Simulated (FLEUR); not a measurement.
The end of a FLEUR log for CoSi₂ (I4mm, 3 atoms in the cell) (DFT, PBEsol, all-electron FLAPW (FLEUR), scalar-relativistic valence):

```
      Welcome to FLEUR        (www.flapw.de)
      MaX-Release 8.1          (www.max-centre.eu)

 ========== k-point set info ==========
 Selected k-point list: default-1
 k-point list type: mesh
 2 x 2 x 2
 Number of k points: 4

 ------------Calculation Setup---------------------------
           1           2           4
 Number of basis functions:          295
 Instability in determination of fermi-level,
 doubled temperature broading to continue
 Instability in determination of fermi-level,
 doubled temperature broading to continue
 Instability in determination of fermi-level,
 doubled temperature broading to continue
 Instability in determination of fermi-level,
 doubled temperature broading to continue
 Instability in determination of fermi-level,
 doubled temperature broading to continue
 Instability in determination of fermi-level,
 doubled temperature broading to continue
 Instability in determination of fermi-level,
 doubled temperature broading to continue
 Instability in determination of fermi-level,
 doubled temperature broading to continue
 Instability in determination of fermi-level,
 doubled temperature broading to continue
 Instability in determination of fermi-level,
 doubled temperature broading to continue
 Instability in determination of fermi-level,
 doubled temperature broading to continue
 Instability in determination of fermi-level,
 doubled temperature broading to continue
 Instability in determination of fermi-level,
 doubled temperature broading to continue
 Instability in determination of fermi-level,
 doubled temperature broading to continue
 Instability in determination of fermi-level,
 doubled temperature broading to continue
 Instability in determination of fermi-level,
 doubled temperature broading to continue
 Instability in determination of fermi-level,
 doubled temperature broading to continue
 Instability in determination of fermi-level,
 doubled temperature broading to continue
 Instability in determination of fermi-level,
 doubled temperature broading to continue
 Instability in determination of fermi-level,
 doubled temperature broading to continue
 Instability in determination of fermi-level,
 doubled temperature broading to continue
**************FLEUR-Error*****************
Error message: Determination of fermi-level did not converge
Error occurred in subroutine: ef_newton
Hint: change temp. broad., set gauss = T, or use finer k mesh
Error from PE:0/1
 Last known location:
```

Main settings of its input:

| key | value |
|---|---|
| Kmax | 4.1 1/bohr |
| GmaxXC | 14.3 1/bohr |
| xcFunctional | PBEs |
| jspins | 1 |
| l_soc | F |
| mode | hist |
| fermiSmearingEnergy | 0.00367493 Htr |
| mesh (inpgen div1-3) | 2 2 2 |
| inpgen gamma flag | true |
| Gmax | 14.3 1/bohr |
| numbands | 0 |
| maxIterBroyd | 40 |

Problem. What can be behind this stop?

Solution. The search for the Fermi level failed, although the code kept doubling the broadening. The likely cause is the coarse 2 × 2 × 2 mesh: its 4 k-points give few levels near the Fermi level of this metal. A finer mesh is the first thing to try, then another starting broadening or Gaussian smearing, as the hint says. More iterations or gentler mixing don't address this stop.

The starting cell has typed, rounded lattice constants, without a prior relaxation at this level. Its lattice was rescaled by up to half a per cent. One atom was moved a little off its site on purpose. For this run, on top of that: lattice scaled by 0.98. Values depend on the basis (sphere radii, cutoffs, local orbitals), which need not be converged.
